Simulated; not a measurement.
Defect migration in Zn(GaSe2)2 (I-4): interstitial Li, charge state +1. The step: one Li atom jumps by itself; the atom moves 2.54 Å along (0.00, 0.00, 0.23) of the unit cell; the moving atom starts with neighbours 4 Se at 2.47 Å and ends with 2 Ga at 2.96, Ga at 3.05; 2 Se at 2.43, 2 Se at 2.55; 2 Zn at 2.95 Å. A PBE band (plane-wave PAW, the Γ point alone, 56 host sites, 17 SCF runs with any check of the saddle's order, static, no finite-size correction) gives a forward barrier of 0.84 eV. The saddle point's order was not checked. The charge state is imposed; whether it is stable for some Fermi level was not computed. Sites that were not tried may lie lower.

Single points at the band's start and saddle point can refine it. Rough cost of one point, in units of the band's mean SCF on the same machine:

```csv
Level,Cost of one point
"PBE, a 2×2×2 k-point mesh shifted by half a step",about 9
"r2SCAN at 500 eV, the Γ point alone",about 3
```

Problem. Which of these move the barrier by more than 0.1 eV, and how far does each move it?

Solution. Not one does. PBE, a 2×2×2 k-point mesh shifted by half a step: +0.04 eV; r2SCAN at 500 eV, the Γ point alone: +0.07 eV. Each functional is compared with PBE at the same k-points.

The program is a first-principles code.
